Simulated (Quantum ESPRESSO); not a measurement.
The steps of a band-structure calculation for GePt (P1, 8 atoms in the cell) with Quantum ESPRESSO.

Method of the run: LDA (PZ), PSlibrary PAW (LDA) pseudopotentials (plane waves; Quantum ESPRESSO).

Step 1 (scf):

```fortran
&control
   calculation = 'scf'
   prefix = 'gept'
   outdir = './work'
   pseudo_dir = './'
   tprnfor = .true.
   tstress = .true.
/
&system
   ibrav = 0
   nat = 8
   ntyp = 2
   ecutwfc = 45
   ecutrho = 450
   occupations = 'smearing'
   smearing = 'marzari-vanderbilt'
   degauss = 0.0147
   nbnd = 40
/
&electrons
   conv_thr = 1.0d-10
/
ATOMIC_SPECIES
Ge    72.6300  Ge.pz-n-kjpaw_psl.1.0.0.UPF
Pt   195.0840  Pt.pz-n-kjpaw_psl.1.0.0.UPF
CELL_PARAMETERS angstrom
   5.7560100000     0.0000000000     0.0000000000
   0.0000000000     3.7300300000     0.0000000000
   0.0000000000     0.0000000000     6.1115600000
ATOMIC_POSITIONS crystal
Ge    0.8148290000    0.7543990000    0.5865270000
Ge    0.1852450000    0.2428330000    0.4123840000
Ge    0.6872500000    0.2463820000    0.0880780000
Ge    0.3117250000    0.7550100000    0.9114040000
Pt    0.0068890000    0.7500950000    0.1913610000
Pt    0.9931070000    0.2549490000    0.8065730000
Pt    0.4965910000    0.2481450000    0.6926810000
Pt    0.5043630000    0.7481880000    0.3109900000
K_POINTS automatic
3 5 3  0 0 0
```

Step 2 (bands):

```fortran
&control
   calculation = 'bands'
   prefix = 'gept'
   outdir = './work'
   pseudo_dir = './'
   verbosity = 'high'
/
&system
   ibrav = 0
   nat = 8
   ntyp = 2
   ecutwfc = 45
   ecutrho = 450
   occupations = 'smearing'
   smearing = 'marzari-vanderbilt'
   degauss = 0.0147
   nbnd = 40
/
&electrons
   conv_thr = 1.0d-10
   startingwfc = 'random'
   diago_thr_init = 1.0d-6
   diagonalization = 'cg'
/
ATOMIC_SPECIES
Ge    72.6300  Ge.pz-n-kjpaw_psl.1.0.0.UPF
Pt   195.0840  Pt.pz-n-kjpaw_psl.1.0.0.UPF
CELL_PARAMETERS angstrom
   5.7560100000     0.0000000000     0.0000000000
   0.0000000000     3.7300300000     0.0000000000
   0.0000000000     0.0000000000     6.1115600000
ATOMIC_POSITIONS crystal
Ge    0.8148290000    0.7543990000    0.5865270000
Ge    0.1852450000    0.2428330000    0.4123840000
Ge    0.6872500000    0.2463820000    0.0880780000
Ge    0.3117250000    0.7550100000    0.9114040000
Pt    0.0068890000    0.7500950000    0.1913610000
Pt    0.9931070000    0.2549490000    0.8065730000
Pt    0.4965910000    0.2481450000    0.6926810000
Pt    0.5043630000    0.7481880000    0.3109900000
K_POINTS crystal_b
16
  0.00000000   0.00000000   0.00000000   8  ! G
  0.00000000  -0.50000000   0.00000000   5  ! X
 -0.50000000  -0.50000000   0.00000000   8  ! S
 -0.50000000   0.00000000   0.00000000   5  ! Y
  0.00000000   0.00000000   0.00000000   5  ! G
  0.00000000   0.00000000  -0.50000000   8  ! Z
  0.00000000  -0.50000000  -0.50000000   5  ! U
 -0.50000000  -0.50000000  -0.50000000   8  ! R
 -0.50000000   0.00000000  -0.50000000   5  ! T
  0.00000000   0.00000000  -0.50000000   1  ! Z
 -0.50000000   0.00000000   0.00000000   5  ! Y
 -0.50000000   0.00000000  -0.50000000   1  ! T
  0.00000000  -0.50000000  -0.50000000   5  ! U
  0.00000000  -0.50000000   0.00000000   1  ! X
 -0.50000000  -0.50000000   0.00000000   5  ! S
 -0.50000000  -0.50000000  -0.50000000   1  ! R
```

Step 3 (bands.x):

```fortran
&bands
   prefix = 'gept'
   outdir = './work'
   filband = 'bands.dat'
   lsym = .false.
/
```

Output of bands (abridged):

```
     file Pt.pz-n-kjpaw_psl.1.0.0.UPF: wavefunction(s)  6S 5D renormalized

     Atomic positions and unit cell read from directory:
     ./work/gept.save/
     G-vector sticks info
     --------------------
     sticks:   dense  smooth     PW     G-vecs:    dense   smooth      PW
     Sum        2743    1097    329               142779    36101    5819

     bravais-lattice index     =            0
   [... lines left out ...]
     unit-cell volume          =     885.4877 (a.u.)^3
   [... lines left out ...]
   [... 73 lines left out ...]

     Dense  grid:   142779 G-vectors     FFT dimensions: (  75,  48,  80)

     Smooth grid:    36101 G-vectors     FFT dimensions: (  48,  32,  50)

     The potential is recalculated from file :
     ./work/gept.save/charge-density

     Band Structure Calculation
     CG style diagonalization

     ethr =  1.00E-06,  avg # of iterations = 42.0

     End of band structure calculation

          k = 0.0000 0.0000 0.0000 (  4549 PWs)   bands (ev):

    -0.3111   2.7193   2.7954   3.8905   5.3196   5.3629   6.8029   6.9550
     7.1015   7.2185   7.3919   7.8486   7.9767   8.0429   8.4816   8.8222
     8.8724   9.4429   9.5364   9.6595   9.7258   9.7755   9.9575  10.1184
    10.2337  11.2623  11.2990  11.8438  13.3846  13.5777  15.7747  15.9169
    16.1747  16.4049  17.5201  17.7788  17.8308  18.3248  18.8564  18.9039

          k = 0.0000-0.0964 0.0000 (  4555 PWs)   bands (ev):

    -0.2666   2.7365   2.8264   3.8653   5.3346   5.3910   6.8278   6.9962
     7.0369   7.2260   7.3456   7.8618   7.9634   8.1390   8.4729   8.8248
     8.8404   9.3984   9.4293   9.5619   9.6001   9.7645  10.0285  10.0995
    10.5598  11.0609  11.3195  11.8709  13.3965  13.7803  15.3907  15.4046
    16.2126  16.7083  17.0390  17.8165  18.1096  18.5893  19.0110  19.1153

   [... 74 blocks of this kind left out ...]
```

Output of bands.x (abridged):

```
     Reading xml data from directory:

     ./work/gept.save/
     file Pt.pz-n-kjpaw_psl.1.0.0.UPF: wavefunction(s)  6S 5D renormalized

     G-vector sticks info
     --------------------
     sticks:   dense  smooth     PW     G-vecs:    dense   smooth      PW
     Sum        2743    1097    329               142779    36101    5819

     Reading collected, re-writing distributed wavefunctions
     high-symmetry point:  0.0000 0.0000 0.0000   x coordinate   0.0000
     high-symmetry point:  0.0000-0.7716 0.0000   x coordinate   0.7716
     high-symmetry point: -0.5000-0.7716 0.0000   x coordinate   1.2716
     high-symmetry point: -0.5000 0.0000 0.0000   x coordinate   2.0432
     high-symmetry point:  0.0000 0.0000 0.0000   x coordinate   2.5432
     high-symmetry point:  0.0000 0.0000-0.4709   x coordinate   3.0141
   [... 5 lines left out ...]
     high-symmetry point: -0.5000 0.0000-0.4709   x coordinate   6.0281
     high-symmetry point:  0.0000-0.7716-0.4709   x coordinate   6.0281
     high-symmetry point:  0.0000-0.7716 0.0000   x coordinate   6.4990
     high-symmetry point: -0.5000-0.7716 0.0000   x coordinate   6.4990
     high-symmetry point: -0.5000-0.7716-0.4709   x coordinate   6.9700

     Plottable bands (eV) written to file bands.dat.gnu
     Bands written to file bands.dat

   JOB DONE.
```

The starting cell comes from a database of computed structures (which also holds hypothetical and non-ambient phases and stackings), without a prior relaxation at this level. Its atoms were displaced at random from the sites of space group no. 62. Spin-orbit coupling is off. Spin polarisation is off.
